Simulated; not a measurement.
Structure of amorphous In₉Ga₉Zn₉O₃₇Cu₂ (periodic cell):

```xyz
66
Lattice="9.4561 -0.1179 -0.1494 -0.1179 9.5725 -0.0120 -0.1494 -0.0120 9.1773" Properties=species:S:1:pos:R:3 pbc="T T T"
In     6.7950     8.9963     2.2545
In     0.9799     6.9285     8.6097
In     0.4416     0.0631     3.2410
In     1.1497     5.4857     2.3391
In     7.3813     6.5110    -0.1011
In     4.4699     6.7072     1.6253
In     1.5459     4.6088     5.6095
In     8.0990     2.6913     4.0241
In     4.7778     4.7028     4.1718
Ga     2.5717     9.1121     6.8045
Ga     7.8689     6.1723     3.3052
Ga     4.7781     1.4356     3.9151
Ga     4.9143     3.1041     1.1388
Ga     7.0229     2.8526     8.2132
Ga     6.6498     0.5241     5.9526
Ga     4.1440     2.6355     6.9890
Ga     5.2929     8.7031     8.5294
Ga     7.8103     5.2670     6.2714
Zn     2.4249     7.3244     4.5068
Zn     9.1111     8.2735     5.7645
Zn     0.0440     2.1192     6.8486
Zn     9.1605     0.0719     9.0155
Zn     5.1963     7.6555     5.2487
Zn     3.8429     5.8307     7.4683
Zn     8.7050     2.8283     1.2607
Zn     3.2092     0.1895     0.9345
Zn     2.1759     2.7178     2.5846
O      6.6672     6.7946     1.9886
O      1.8743     5.3123     7.6237
O      8.6067     6.7777     7.0033
O      3.7608     3.0775     8.7634
O      7.3694     8.7826     0.0781
O      8.5101     4.4287     2.7782
O      1.9331     2.7138     6.8149
O      8.6979     1.9910     8.4782
O      4.8634     8.8761     1.2973
O      3.8472     1.2352     5.6393
O      2.4317     6.7919     1.1894
O      1.1399     3.6330     1.2121
O      4.1914     4.3622     6.1914
O      3.7766     0.1138     8.2318
O      5.0718     6.7563     8.6920
O      8.3368     8.0405     3.7068
O      4.7638     4.6595     2.0533
O      5.9601     2.8467     4.1502
O      9.2341     6.3591     0.7969
O      7.0339     4.6755     7.8597
O      8.4440     0.7627     5.6146
O      5.8834    -0.0377     4.2164
O      3.9241     1.7830     2.2559
O      0.7724     2.1045     3.9228
O      8.1752     1.1583     2.4270
O      1.5163     9.0519     5.0016
O      6.7274     5.8003     4.8259
O      4.1954     6.8349     3.8004
O      0.7953     6.2396     4.3674
O      0.8714     8.9065     7.7045
O      5.9826     1.9474     6.9975
O      2.6036     4.2723     3.7859
O      6.6736     2.7201     0.7921
O      8.8796     3.7823     5.7505
O      6.0436     8.5367     6.7584
O      1.3294     0.2941     1.3648
O      3.3446     7.4728     6.3208
Cu     2.1858     1.6713     4.9929
Cu     1.7040     3.3988     8.6235
```

Calculation: PBE, scalar-relativistic without spin-orbit coupling (plane waves to 420 eV, PAW).

A CHGNet melt-quench gave the starting glass, which DFT then relaxed. O atoms were pushed apart under 1.9 Å during the dynamics, to hinder bonds among them. The hot cell started wider than the set density and was brought back towards it in steps. It is the lowest in DFT energy of 2 quenches. It is a model cell: composition and starting density were chosen by hand, and all elements were melted together. No dispersion term was used. Its density started from a set value of 5.94 and ended at 5.94 g/cm³. The simulated quench (nominally 320 K/ps over its main leg) is rapid and tends to freeze in more defects than a deposited or slowly cooled glass has. A cell of this size samples the disorder only roughly. The volume was held where the preparation left it and the shape relaxed, at a PBE pressure of 1.7 GPa. Stress components on the final sampling reach 1.7 GPa. On a 2×2×2 Γ-centred mesh force components of up to 0.71 eV/Å stay, since the relaxation ran on the zone centre alone. The largest acts on an O atom bonded to Cu, and PBE without spin polarisation leaves no gap on this mesh, so the Cu-O distances and the coordination of Cu are less sure than the rest.

Bonds are counted up to In-In 3.12 Å, In-Ga 2.90 Å, In-Zn 2.90 Å, In-O 2.82 Å, In-Cu 3.01 Å, Ga-Ga 2.68 Å, Ga-Zn 2.68 Å, Ga-O 2.60 Å, Ga-Cu 2.79 Å, Zn-Zn 2.68 Å, Zn-O 2.58 Å, Zn-Cu 2.79 Å, O-O 1.58 Å, O-Cu 2.38 Å, Cu-Cu 2.90 Å. Two cations that share two anions don't count as bonded, nor two that share one unless they lie closer than In-In 3.04 Å, In-Ga 2.82 Å, In-Zn 2.82 Å, In-Cu 2.93 Å, Ga-Ga 2.61 Å, Ga-Zn 2.61 Å, Ga-Cu 2.72 Å, Zn-Zn 2.61 Å, Zn-Cu 2.72 Å, Cu-Cu 2.82 Å.

Q: Give the coordination numbers, mean bond lengths and angles.

A: 
The mean coordination of In by anions is 5.78 (2 with 5, 7 with 6) and the mean coordination of Ga by anions is 4.44 (5 with 4, 4 with 5). The mean coordination of Zn by anions is 4.33 (6 with 4, 3 with 5); 1 close contacts or bonds to cations besides. The mean coordination of O is 3.76 (11 with 3, 24 with 4, 2 with 5) and the mean coordination of Cu by anions is 4.00 (2 with 4); 1 close contacts or bonds to cations besides. The mean In-O bond is 2.224 Å (spread 0.116 Å, 52 counted) and the mean Ga-O bond is 1.945 Å (spread 0.144 Å, 40 counted). The mean Zn-O bond is 2.064 Å (spread 0.109 Å, 39 counted), the mean O-Cu bond is 2.019 Å (spread 0.150 Å, 8 counted) and the bond angle at In is mean 104.3°, spread 29.4°. The bond angle at Ga is mean 107.6°, spread 20.3° and the bond angle at Zn is mean 106.5°, spread 23.7°. The bond angle at O is mean 110.1°, spread 18.4°. The bond angle at Cu is mean 106.3°, spread 27.5°.

Q: List the pairs of like atoms that count as bonded by the rules above.

A: There are none by these rules.
